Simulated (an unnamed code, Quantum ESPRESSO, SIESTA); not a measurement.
**One structure in several programs: MgSbF₆ (P1, 8 atoms in the cell)**

Self-consistent single point, at a second geometry (atoms moved at random). First geometry:

```
CELL_PARAMETERS angstrom
      2.76972     1.59910     4.72408
     -2.76972     1.59910     4.72408
      0.00000    -3.19820     4.72408
ATOMIC_POSITIONS crystal
  Mg 0.50000 0.50000 0.50000
  Sb 0.00000 0.00000 0.00000
  F  0.74909 0.16126 0.34357
  F  0.25091 0.83874 0.65643
  F  0.34357 0.74909 0.16126
  F  0.65643 0.25091 0.83874
  F  0.16126 0.34357 0.74909
  F  0.83874 0.65643 0.25091
```

Second geometry:
```
MgSbF6
1.0
    2.76972     1.59910     4.72408
   -2.76972     1.59910     4.72408
    0.00000    -3.19820     4.72408
Mg Sb F
1 1 6
Cartesian
 -0.01235   0.03994   7.07538
  0.05731  -0.03454   0.00068
  1.65303   0.37583   5.87437
 -1.61212  -0.38007   8.26563
 -1.14661   1.25674   5.88702
  1.13932  -1.28093   8.28221
 -0.55646  -1.52430   5.97907
  0.47788   1.54732   8.23848
```

Shared settings, as the unnamed code writes them: kpoints.mp_grid.grid = 5 5 5; scf.occupations.method = gaussian; scf.occupations.width = 0.272 eV. Potentials and cutoffs stand in the table.

| code | model | ΔF from the first geometry (meV/atom) | pressure (GPa) | largest force (eV/Å) | cutoff |
|---|---|---|---|---|---|
| SIESTA | GGA PBEsol, numerical atomic orbitals DZP, PseudoDojo PBEsol standard norm-conserving potentials (rewritten from UPF to PSML) | 25.5 | -4.48 | 2.114 | grid 300 Ry |
| Quantum ESPRESSO | PBEsol, GBRV 1.5 ultrasoft (PBESOL) pseudopotentials | 20.3 | -2.94 | 1.752 | 40 Ry |
| unnamed code | PBEsol, PAW files made with PBE | 19.5 | -3.22 | 1.703 | 420 eV |

Size of the force on each atom (eV/Å): Sizes of forces hide their directions.

| code | Mg1 | Sb2 | F3 | F4 | F5 | F6 | F7 | F8 |
|---|---|---|---|---|---|---|---|---|
| SIESTA | 0.689 | 2.114 | 0.809 | 0.546 | 1.486 | 0.434 | 0.786 | 0.072 |
| Quantum ESPRESSO | 0.582 | 1.752 | 0.375 | 0.150 | 0.917 | 0.296 | 0.920 | 0.394 |
| unnamed code | 0.589 | 1.703 | 0.297 | 0.089 | 0.808 | 0.306 | 0.946 | 0.461 |

All runs are without spin polarisation, although the cell holds an odd number of electrons (67 valence electrons in Quantum ESPRESSO and SIESTA). A magnetic state, which may lie lower, was not tried. On the unnamed code's run: spin-orbit coupling is off.

The spread over the programs that give each value: ΔF from the first geometry within 6.0 meV/atom; pressure within 1.54 GPa; largest force within 0.411 eV/Å.

SIESTA uses small atom-centred bases, whose incompleteness enters pressures, forces and empty levels differently from a plane-wave cutoff. Its real-space grid (300 Ry) can also put false forces on atoms that move relative to the grid points. Neither basis nor grid was converged here, so SIESTA's differences in ΔF, forces and pressure may be numerical. The unnamed code's pressure is given at a fixed set of plane waves, as the other plane-wave codes print theirs; with its correction for the finite basis it is -2.86 GPa (the shift of 0.36 GPa shows how far the cutoff is from converged). In the pressure, SIESTA (by 1.41) lies more than 1 GPa from the median of the plane-wave programs. In the force vectors, SIESTA (by 0.626) lies more than 0.08 eV/Å from the median of the plane-wave programs.

The starting cell comes from a database of computed structures (which also holds hypothetical and non-ambient phases and stackings), without a prior relaxation at this level. Its lattice was rescaled by a random factor within 2.5 % of one. For this run, on top of that: atoms moved at random.

Left out of this page: CP2K (unsound by tests on forces, stress, charge or solver warnings).

Keys are those of the unnamed code.
